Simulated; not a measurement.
Cell and atoms of amorphous In9Ga9Zn9O35H: The frame is taken from the quench, at a set temperature of 300 K (mean kinetic temperature of the stretch 348 K), run with the CHGNet potential and a short-range wall. O atoms were pushed apart under 1.9 Å during the dynamics, to hinder bonds among them. The volume is set by the preparation, not predicted. It is a model cell: composition and starting density were chosen by hand, and all elements were melted together. Formal charges leave 3 electrons over. The stretch lasted under a few ps.

```xyz
63
Lattice="9.2324 0.0000 0.0000 0.0000 9.2324 0.0000 0.0000 0.0000 9.2324" Properties=species:S:1:pos:R:3 pbc="T T T"
In     0.3399     5.0035     6.0769
In     8.6123     8.1870     5.8906
In     7.7115     3.5536     0.5151
In     6.6173     5.4677     7.3625
In     6.4050     3.8191     3.8537
In     0.8378     0.3785     2.3102
In     7.0678     2.0695     6.3026
In     4.0109     2.8194     7.3844
In     4.8183     0.6492     4.3997
Ga     2.2249     0.1932     7.7105
Ga     3.4218     3.0108     2.0650
Ga     3.0632     6.4528     7.5413
Ga     8.5109     0.5099     8.6477
Ga     1.7513     4.2328     8.8019
Ga     0.7153     3.9398     2.8258
Ga     8.4806     6.5999     2.8437
Ga     2.4691     6.3240     1.7305
Ga     5.5366     6.7507     4.6972
Zn     3.2912     4.1915     4.7848
Zn     7.0477     0.4060     2.5837
Zn     5.5361     5.4022     1.3829
Zn     0.1594     7.0246     9.1732
Zn     5.4394     8.6196     7.3983
Zn     5.5186     1.7602     0.4604
Zn     2.0815     7.8467     4.4816
Zn     4.0856     8.5963     1.1925
Zn     1.7740     1.7758     4.9159
O      6.5853     8.0311     5.5184
O      1.5432     2.4993     1.8313
O      6.6139     6.0170     3.3041
O      2.4100     4.8295     6.7962
O      7.9276     1.4587     1.0077
O      1.2389     3.5640     4.7157
O      0.9168     8.9487     9.0897
O      0.7640     0.2299     4.4758
O      2.2550     8.1404     2.3732
O      2.3381     1.8108     6.8233
O      8.6767     0.8472     6.9056
O      0.0826     3.8318     8.3454
O      6.0688     2.9846     8.2733
O      7.0100     8.5998     8.6770
O      6.7465     1.5938     4.1860
O      8.4043     8.3087     2.1926
O      5.4176     3.5405     1.8749
O      4.9036     6.7965     7.3581
O      8.4947     6.5489     7.2231
O      4.0621     7.7603     4.5511
O      3.5910     2.4250     3.9030
O      5.2168     1.1349     6.3870
O      4.2348     6.7272     1.4056
O      2.0054     7.8224     6.6890
O      8.1038     3.9146     2.5317
O      3.3949     3.6631     0.1459
O      5.1064     4.9107     5.1673
O      7.1229     5.6222     0.2257
O      0.6236     5.8867     1.7170
O      5.1647     0.7000     2.0945
O      0.3319     6.6604     4.5425
O      2.7813     4.7928     2.8584
O      2.0361     6.1998     8.9911
O      3.9888     0.5186     8.7323
O      7.5739     4.0943     5.9389
H      7.0494     7.8132     0.0247
```

All values below come from PBE, scalar-relativistic without spin-orbit coupling (plane waves to 420 eV, PAW). Sampling: the zone centre alone; Fermi-Dirac width 0.02 eV; collinear spin, started from a total moment of 1 μB (at the end a net moment of 1.0 μB).

### Question
What static pressure (without the ions' kinetic part) does the frame have on this sampling and cutoff?

### Answer
2.94 GPa

### Question
Which atoms bear the largest forces, and how large is the r.m.s. force component?

### Answer
Ga13 (2.71 eV/Å along [-0.13, 0.19, 0.97]), Ga12 (2.35 eV/Å along [0.49, 0.26, -0.83]), O33 (2.23 eV/Å along [-0.59, 0.67, -0.45]), O47 (1.87 eV/Å along [-0.41, 0.89, -0.19]), O56 (1.84 eV/Å along [-0.90, -0.38, 0.23]), O37 (1.84 eV/Å along [-0.72, -0.70, -0.06]), O60 (1.59 eV/Å along [-0.36, -0.36, 0.86]), O52 (1.54 eV/Å along [0.79, 0.06, 0.61]). The r.m.s. component is 0.64 eV/Å.
